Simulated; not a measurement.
# What Te → O does to TiTe2

The reference is TiTe2 in the CdI2 type structure (space group P-3m1, No. 164; a = 3.6973 Å, c = 6.3840 Å; layered, stacked along the Cartesian z axis).

The change: O takes the place of Te on all its sites; the structure is relaxed again.

Calculations: PBE-D3(BJ), PAW, 420 eV (spin-orbit coupling left out). Settings: 13×13×7 k-points, 0.05 eV Fermi–Dirac smearing, for the changed cell.

The volume per atom drops by 13.62 Å³ (25.19 Å³ → 11.57 Å³) and the density falls by 2.84 g/cm³, from 6.66 g/cm³ to 3.82 g/cm³. The c/a ratio drops by 0.202, from 1.727 to 1.525 and the space group remains P-3m1 (No. 164). The shortest interatomic distance drops by 0.778 Å to 1.970 Å and the band gap changes from zero to 2.51 eV. The gap character goes from absent to indirect, K–Γ (68 % along) → A.

Final structure:

```yaml
crystal:
  lattice:
    - [2.97372, 0.00000, 0.00000]
    - [-1.48686, 2.57531, 0.00000]
    - [0.00000, 0.00000, 4.53393]
  atoms:
    - { symbol: Ti, position: [0.00000, 0.00000, 0.00000] }
    - { symbol: O, position: [0.33333, 0.66667, 0.21317] }
    - { symbol: O, position: [0.66667, 0.33333, 0.78683] }
```

Cost of the whole job for the changed cell (relaxation, final SCF and bands): around 40 core-seconds (rough).

No phonon test of stability was made. As relaxed here, TiO2 is a hypothetical phase, not in the database extracts checked. The final runs are not spin-polarised.
